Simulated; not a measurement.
PbF2: strain along the normal

PbF2 (fluorite, Fm-3m, 18.007 Å³/atom at rest) under an equal strain ε in the (001) plane with the normal axis free, as in a coherent film. PBE in a plane-wave DFT program (PAW, default set), 420 eV, 10×10×10 Γ-centred mesh, Fermi-Dirac smearing 0.05 eV; ions are relaxed within the symmetry of each cell.

Here s stands for strain and y for normal strain.

| strain (%) | normal strain (%) |
|---|---|
| -1.50 | 1.46 |
| -1.00 | 0.96 |
| -0.50 | 0.48 |
| 0.00 | 0.00 |
| 0.50 | -0.47 |
| 1.00 | -0.93 |
| 1.50 | -1.38 |
| 3.00 | ? |

### Question
Using a straight line, estimate the missing y at s = 3.00 from the other rows, showing the fit.

### Answer
Means: s 0, y 0.017. About the means, the sum of products is -6.6250 and the sum of squares of s is 7.0000; the slope is their ratio. Least squares gives y = 0.017 - 0.9464·s. Residuals (row less fit): 0.023, -0.003, -0.010, -0.017, -0.014, -0.001, 0.023; standard error 0.018 (degrees of freedom: 5). The slope, -0.95 ± 0.01, is the elastic response of the normal axis, −2C12/C11 for this plane. At the withheld row, y = 0.017 - 0.9464 × 3.0 = -2.822%. The calculation gives -2.67%, 0.152% above the prediction (3.7 % of the range of y in the table). The row lies outside the fitted rows, so this is an extrapolation. From the scatter of the fitted rows alone, a prediction at this place has a standard error of 0.028%, so the miss is 5.4 times that.

One order more, fitted to all 13 runs of the series, follows each within 0.01, so the miss is the next term of a smooth law. PbF2 is here the β form. Rows are the converged runs of the series near zero and its far end; series whose fitted rows scatter by over a few per cent of the range, as at a crossing or softening among them, aren't shown in this form. Most that stay on the fit to the last digits aren't either.
